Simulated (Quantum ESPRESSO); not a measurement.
Quantum ESPRESSO run on the (101) slab of AlCo (cut from a parent of space group no. 221; 6 atoms in the cell): self-consistent single point.

Method: PBE-D3(BJ) with three-body term, PSlibrary PAW (PBE) pseudopotentials (plane waves; Quantum ESPRESSO).

```yaml
crystal:
  lattice:
    - [2.76950, 0.00000, 0.00000]
    - [0.00000, 3.91666, 0.00000]
    - [0.00000, 0.00000, 15.98720]
  atoms:
    - { symbol: Al, position: [0.00000, 0.56818, 0.37530] }
    - { symbol: Al, position: [0.00000, 0.06818, 0.50000] }
    - { symbol: Al, position: [0.00000, 0.56818, 0.62470] }
    - { symbol: Co, position: [0.50000, 0.06818, 0.37530] }
    - { symbol: Co, position: [0.50000, 0.56818, 0.50000] }
    - { symbol: Co, position: [0.50000, 0.06818, 0.62470] }
```

Reference input (self-consistent single point, DFT, PBE, plane waves, PSlibrary PAW (PBE) pseudopotentials): ecutwfc = 50 Ry; ecutrho = 300 Ry; occupations = smearing; smearing = methfessel-paxton; degauss = 0.019992 Ry; mixing_mode = local-TF; potentials = {Al: Al.pbe-n-kjpaw_psl.1.0.0.UPF, Co: Co.pbe-n-kjpaw_psl.1.0.0.UPF}; K_POINTS = automatic 7 5 1 0 0 0; tefield = true; dipfield = true; edir = 3; emaxpos = 0.97. This run's input differs from it in these lines:

```diff
@@ -20,2 +20,5 @@
   degauss = 0.019992
+  vdw_corr = 'grimme-d3'
+  dftd3_version = 4
+  dftd3_threebody = .true.
   edir = 3
```

Log, with long lists cut:

```
     Self-consistent Calculation

     iteration #  1     ecut=    50.00 Ry     beta= 0.30

     negative rho (up, down):  7.682E-07 0.000E+00

     Adding external electric field

     Computed dipole along edir(3) :
        Dipole                0.0015 Ry au,          0.0037 Debye
        Dipole field          0.0000 Ry au,

        Potential amp.       -0.0009 Ry
        Total length         28.7009 bohr

     total energy              =    -604.68567997 Ry
     estimated scf accuracy    <       2.70024107 Ry

     iteration #  2     ecut=    50.00 Ry     beta= 0.30

     Adding external electric field

   [... lines left out ...]
        Dipole field          0.0000 Ry au,

        Potential amp.       -0.0000 Ry
        Total length         28.7009 bohr

     total energy              =    -604.83343787 Ry
     estimated scf accuracy    <          1.9E-10 Ry

     iteration # 30     ecut=    50.00 Ry     beta= 0.30

     negative rho (up, down):  1.515E-04 0.000E+00

     Adding external electric field

     Computed dipole along edir(3) :
        Dipole                0.0000 Ry au,          0.0000 Debye
        Dipole field          0.0000 Ry au,

        Potential amp.       -0.0000 Ry
        Total length         28.7009 bohr
     End of self-consistent calculation

     the Fermi energy is     1.8704 ev

!    total energy              =    -604.83343787 Ry
     estimated scf accuracy    <          2.4E-11 Ry
     smearing contrib. (-TS)   =       0.00095781 Ry
     internal energy E=F+TS    =    -604.83439568 Ry

     DFT-D3 Dispersion         =      -0.12598930 Ry
     electric field correction =       0.00000000 Ry

     convergence has been achieved in  30 iterations

     negative rho (up, down):  1.515E-04 0.000E+00

     Forces acting on atoms (cartesian axes, Ry/au):

     atom    1 type  1   force =     0.00000004    0.00000014   -0.03279578
     atom    2 type  1   force =     0.00000004    0.00000012   -0.00000027
     atom    3 type  1   force =     0.00000004    0.00000011    0.03279521
     atom    4 type  2   force =    -0.00000040   -0.00000020    0.01748193
     atom    5 type  2   force =     0.00000024    0.00000016    0.00000032
     atom    6 type  2   force =     0.00000004   -0.00000034   -0.01748140

     Total force =     0.052558     Total SCF correction =     0.000009

   JOB DONE.
```

The run converged in 30 iterations. Against the reference run the largest force goes from 0.956 to 0.843 eV/Å.

The starting cell comes from a database of computed structures (which also holds hypothetical and non-ambient phases and stackings), without a prior relaxation at this level. The slab is cut from that crystal, and its faces are unrelaxed. Its lattice was rescaled in the plane by a random factor within 2.5 % of one. Spin polarisation is off.

Cost on one core of a shared machine: roughly 4 min.
